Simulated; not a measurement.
Consider MoS2 in the 2H-MoS2 type structure (space group P6_3/mmc, No. 194; a = 3.173 Å, c = 12.437 Å; layered, stacked along the Cartesian z axis).

Level of theory: r2SCAN+rVV10, without spin-orbit coupling, earlier PAW set.

Before the change:

```
Quantity                                            Value
-----------------------------  --------------------------
Shortest interatomic distance                     2.404 Å
Valence-band top at Γ               0.00, -1.13, -1.36 eV
Band gap                                          1.01 eV
Hole mass                      0.69, 0.69, 0.87 mₑ (at Γ)
```

The change: cell and atoms relaxed at a pressure of 9 GPa.

**Question.** What does the calculation give for the shortest interatomic distance after the change?

**Answer.** The shortest interatomic distance falls by 0.0265 Å (2.404 Å → 2.377 Å).

**Question.** What does the calculation give for the valence-band top at Γ after the change?

**Answer.** The valence-band top at Γ (three highest levels, from the VBM) becomes 0.00, -0.98, -1.71 eV (base: 0.00, -1.13, -1.36 eV).

**Question.** What happens to the band gap?

**Answer.** The band gap decreases by 0.47 eV, from 1.01 eV to 0.54 eV.

**Question.** How does this affect the hole mass?

**Answer.** The hole mass (principal values) goes from 0.69, 0.69, 0.87 mₑ (at Γ) to 0.42, 0.42, 1.2 mₑ (at Γ).

Load acts through the strain it causes; cell and atoms are relaxed under it. Effective masses come from finite differences of ±0.01 Å⁻¹. No phonon test of stability was made. No other phases were tried under pressure.
